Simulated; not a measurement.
Start of a relaxation of (MgTe)2/(AgI)10 zinc blende (110) superlattice on AgI (MgTe and AgI held in this type, which need not be the stable form):

```yaml
crystal:
  lattice:
    - [4.68640, 0.00000, 0.00000]
    - [0.00000, 6.62737, 0.00000]
    - [0.00000, 0.00000, 27.96243]
  atoms:
    - { symbol: Mg, position: [0.00000, 0.00000, 0.00000] }
    - { symbol: Te, position: [0.50000, 0.25000, 0.00000] }
    - { symbol: Mg, position: [0.50000, 0.50000, 0.08101] }
    - { symbol: Te, position: [0.00000, 0.75000, 0.08101] }
    - { symbol: Ag, position: [0.00000, 0.00000, 0.16341] }
    - { symbol: I, position: [0.50000, 0.25000, 0.16341] }
    - { symbol: Ag, position: [0.50000, 0.50000, 0.24721] }
    - { symbol: I, position: [0.00000, 0.75000, 0.24721] }
    - { symbol: Ag, position: [0.00000, 0.00000, 0.33101] }
    - { symbol: I, position: [0.50000, 0.25000, 0.33101] }
    - { symbol: Ag, position: [0.50000, 0.50000, 0.41481] }
    - { symbol: I, position: [0.00000, 0.75000, 0.41481] }
    - { symbol: Ag, position: [0.00000, 0.00000, 0.49861] }
    - { symbol: I, position: [0.50000, 0.25000, 0.49861] }
    - { symbol: Ag, position: [0.50000, 0.50000, 0.58240] }
    - { symbol: I, position: [0.00000, 0.75000, 0.58240] }
    - { symbol: Ag, position: [0.00000, 0.00000, 0.66620] }
    - { symbol: I, position: [0.50000, 0.25000, 0.66620] }
    - { symbol: Ag, position: [0.50000, 0.50000, 0.75000] }
    - { symbol: I, position: [0.00000, 0.75000, 0.75000] }
    - { symbol: Ag, position: [0.00000, 0.00000, 0.83380] }
    - { symbol: I, position: [0.50000, 0.25000, 0.83380] }
    - { symbol: Ag, position: [0.50000, 0.50000, 0.91760] }
    - { symbol: I, position: [0.00000, 0.75000, 0.91760] }
```

Computed with PBE (plane waves to 420 eV, PAW). Spin–orbit coupling is left out. Its k-point mesh 5×4×1, Fermi–Dirac width 0.01 eV.

Held fixed: cell quantities a, b, angles; free forces relaxed under 0.02 eV/Å.

Q: What does it relax into, and how much energy is released?

A: The energy falls by 0.150 eV, and the end has space group Pmn2_1, which the start had and the run cannot lower.

```yaml
crystal:
  lattice:
    - [4.68640, 0.00000, 0.00000]
    - [0.00000, 6.62737, 0.00000]
    - [0.00000, 0.00000, 27.93430]
  atoms:
    - { symbol: Mg, position: [0.00000, 0.98488, 0.00216] }
    - { symbol: Te, position: [0.50000, 0.21690, 0.00164] }
    - { symbol: Mg, position: [0.50000, 0.48488, 0.07885] }
    - { symbol: Te, position: [0.00000, 0.71690, 0.07937] }
    - { symbol: Ag, position: [0.00000, 0.97738, 0.15550] }
    - { symbol: I, position: [0.50000, 0.24671, 0.16466] }
    - { symbol: Ag, position: [0.50000, 0.51277, 0.24737] }
    - { symbol: I, position: [0.00000, 0.76064, 0.24668] }
    - { symbol: Ag, position: [0.00000, 0.00845, 0.33077] }
    - { symbol: I, position: [0.50000, 0.25875, 0.33062] }
    - { symbol: Ag, position: [0.50000, 0.50825, 0.41457] }
    - { symbol: I, position: [0.00000, 0.75855, 0.41468] }
    - { symbol: Ag, position: [0.00000, 0.00827, 0.49863] }
    - { symbol: I, position: [0.50000, 0.25843, 0.49850] }
    - { symbol: Ag, position: [0.50000, 0.50827, 0.58238] }
    - { symbol: I, position: [0.00000, 0.75843, 0.58251] }
    - { symbol: Ag, position: [0.00000, 0.00825, 0.66644] }
    - { symbol: I, position: [0.50000, 0.25855, 0.66633] }
    - { symbol: Ag, position: [0.50000, 0.50845, 0.75024] }
    - { symbol: I, position: [0.00000, 0.75875, 0.75039] }
    - { symbol: Ag, position: [0.00000, 0.01277, 0.83364] }
    - { symbol: I, position: [0.50000, 0.26064, 0.83433] }
    - { symbol: Ag, position: [0.50000, 0.47738, 0.92551] }
    - { symbol: I, position: [0.00000, 0.74671, 0.91634] }
```
